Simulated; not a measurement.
O on the 1x1 (111) surface of rock-salt TiN (cut with top plane N), one in a 1x1 cell, energies for each (7.8 Å²). Energies are against ½ O2(g), without zero-point or thermal terms; each row is named by its start.

Host crystal: rock-salt TiN, a metal or without a clear band gap (PBE).

The numbers are results of PBE (plane waves to 420 eV, PAW), not measurements.

Model: 7-atom slab, 6.9 Å thick at the start under the adsorbate (thin: gaps and levels are the slab's own), 10x10x1 mesh, Fermi-Dirac 0.1 eV, dipole correction, 3 atoms held, the rest relaxed; each run with such symmetry as its start has; spin only in the two runs from top sites (the hollow and bridge starts, with – as moment, ran without spin, so a magnetic state may lie lower there), no spin-orbit, no U, no dispersion correction.

A negative adsorption energy means that the adsorbate is more stable on the surface than in its reference. Starts that drift may end in the same place. Heights count from the host atoms within 0.3 Å of the top one.

```json
[
 {"starting site": "top N (the adsorbate paired with a surface N atom)", "E_ads (eV)": "0.08", "height (Å)": "1.23", "nearest host atom (Å)": "N 1.23", "bonded to": "N", "change of the vacuum step (eV)": "-0.10", "lateral drift (Å)": "0.0", "moment (μB)": "1.1"},
 {"starting site": "top Ti", "E_ads (eV)": "2.50", "height (Å)": "…", "nearest host atom (Å)": "Ti 2.06", "bonded to": "Ti", "change of the vacuum step (eV)": "0.84", "lateral drift (Å)": "0.0", "moment (μB)": "2.0"},
 {"starting site": "hollow beside Ti", "E_ads (eV)": "1.81", "height (Å)": "0.66", "nearest host atom (Å)": "N 1.65", "bonded to": "Ti", "change of the vacuum step (eV)": "0.00", "lateral drift (Å)": "0.1", "moment (μB)": "–"},
 {"starting site": "hollow N-N-N-Ti-Ti-Ti over N at depth 2.3 Å", "E_ads (eV)": "…", "height (Å)": "1.13", "nearest host atom (Å)": "N 2.07", "bonded to": "3 Ti", "change of the vacuum step (eV)": "…", "lateral drift (Å)": "0.0", "moment (μB)": "–"},
 {"starting site": "bridge N (span 1.7 Å) (the adsorbate paired with a surface N atom)", "E_ads (eV)": "-0.25", "height (Å)": "1.16", "nearest host atom (Å)": "N 1.19", "bonded to": "N", "change of the vacuum step (eV)": "-0.32", "lateral drift (Å)": "1.2", "moment (μB)": "–"}
]
```

Task: What belongs in the gaps?

Result: 
- top Ti, height (Å): 1.38
- hollow N-N-N-Ti-Ti-Ti over N at depth 2.3 Å, E_ads (eV): 3.75
- hollow N-N-N-Ti-Ti-Ti over N at depth 2.3 Å, change of the vacuum step (eV): 0.93
